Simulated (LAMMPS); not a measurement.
SiO2 (quartz) at 2160 K and zero pressure, started from the crystal, with several potentials, in cells of their own sizes.

The levels:
- SiO.1990.vashishta: classical MD, pair style vashishta, file SiO.1990.vashishta (LAMMPS); P. Vashishta, R. K. Kalia, J. P. Rino, and I. Ebbsjo, Phys. Rev. B 41, 12197 (1990).
- SiO.1994.vashishta: classical MD, pair style vashishta, file SiO.1994.vashishta (LAMMPS); Nakano, Kalia, and Vashishta, J. Non-Crystal. Solids, v. 171, p. 157 (1994)
- SiO.tersoff: classical MD, pair style tersoff, file SiO.tersoff (LAMMPS); S. Mumetoh et al, Comp Mat Sci, 39, 334-339 (2007)
- ionic pair potential bks1990: classical MD, Buckingham potential of van Beest, Kramer and van Santen, Phys. Rev. Lett. 64, 1955 (1990), used with rigid ions (no shells), PPPM sums, short-range terms cut at 10 Å, modified for these runs by an r^-4 repulsive force inside the short-range force's maximum (LAMMPS)

```json
[
 {"potential": "ionic pair potential bks1990", "state": "solid that has left the starting structure; no diffusion seen in 21 ps", "volume": "13.363 ± 0.007 Å³/atom", "first peak of g(r), O-Si": "1.61 Å, height 12.2", "coordination number of O by Si": "2.00 (counted to 2.30 Å)", "mean phonon frequency": "18.1 THz", "rough cost (ms per atom and simulated ps)": "10 to 30"},
 {"potential": "SiO.tersoff", "state": "crystal; no diffusion seen in 30 ps", "volume": "14.208 ± 0.006 Å³/atom", "first peak of g(r), O-Si": "1.65 Å, height 12.7", "coordination number of O by Si": "2.00 (counted to 2.38 Å)", "mean phonon frequency": "-", "rough cost (ms per atom and simulated ps)": "1 to 3"},
 {"potential": "SiO.1990.vashishta", "state": "crystal; no diffusion seen in 30 ps", "volume": "12.842 ± 0.009 Å³/atom", "first peak of g(r), O-Si": "1.61 Å, height 12.5", "coordination number of O by Si": "2.00 (counted to 2.42 Å)", "mean phonon frequency": "19.3 THz", "rough cost (ms per atom and simulated ps)": "3 to 10"},
 {"potential": "SiO.1994.vashishta", "state": "crystal; no diffusion seen in 30 ps", "volume": "13.934 ± 0.003 Å³/atom", "first peak of g(r), O-Si": "1.61 Å, height 12.7", "coordination number of O by Si": "2.00 (counted to 2.54 Å)", "mean phonon frequency": "18.3 THz", "rough cost (ms per atom and simulated ps)": "1 to 3"}
]
```

Costs are rough: whole-run CPU time with set-up and analysis, from shared machines, in bands a factor of about three wide.

Caution (rows SiO.tersoff; SiO.1990.vashishta; SiO.1994.vashishta): in nature this polymorph isn't the stable one over the whole range of temperature at this pressure, and short runs keep a crystal in its starting form.

Caution (rows SiO.tersoff; SiO.1990.vashishta; SiO.1994.vashishta): a run this short can hold a crystal over, or a liquid under, the potential's own melting point, which these runs don't give.

States go by the mean squared displacement: a species diffuses where it passes 1.5 Å², still rises and gives D over 1e-6 cm²/s; a crystal has left its structure where atoms lie 0.35 Å off their sites on average or a cubic box changes its shape by 3 %, or the axial ratios of another lie 8 % off the starting cell's, which the potential's own relaxation can also do.

Uncertainties are statistical and leave out the potential's own error.
